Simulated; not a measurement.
The parent structure is Zr in the hcp (Mg type) structure (space group P6_3/mmc, No. 194; a = 3.246 Å, c = 5.151 Å).

The other end (x = 1) is Mo in the hcp (Mg type) structure (space group P6_3/mmc, No. 194; a model cell, its experimental status unchecked): 15.97 Å³/atom, gap zero; this end may not be an ambient phase.

Calculations: plane-wave PAW DFT at the r2SCAN level (unnamed code 500 eV), without spin-orbit coupling, earlier PAW set.

For the base:

- Volume per atom = 23.50 Å³
- Band gap = zero

One thing is altered: Mo replaces 62.5 % of the Zr, ordered in a cell of 8 atoms (starting symmetry Pmm2) and fully relaxed.

Starting cell:

```xyz
8
Lattice="-3.0128 0.0000 0.0000 0.0000 0.0000 -4.7812 0.0000 -10.4365 0.0000" Properties=species:S:1:pos:R:3 pbc="T T T"
Mo    -3.0128    -8.6971    -1.1953
Mo    -1.5064    -6.0880    -1.1953
Zr     0.0000    -3.4788    -1.1953
Mo    -1.5064    -0.8697    -1.1953
Mo    -1.5064    -9.5668    -3.5859
Zr    -3.0128    -6.9577    -3.5859
Zr    -1.5064    -4.3485    -3.5859
Mo     0.0000    -1.7394    -3.5859
```

Problem. What does the calculation give for the mixing energy, volume per atom and band gap after the change?

Solution. The mixing energy is -0.23 eV/atom (to 0.01 eV only: unlike meshes or grids) (against an end that may be hypothetical); the volume per atom falls by 5.62 Å³, from 23.50 Å³ to 17.88 Å³; the band gap stays zero.

These are small ordered cells, not random alloys; other orderings at the same x differ. Whether these cells are dynamically stable was not tested. The final runs are not spin-polarised. Under x(Mo) = 0.625, 8 atoms, Pmm2 the cell changed shape so far that it is another structure. This is not the structure that Mo has at room temperature and ambient pressure.
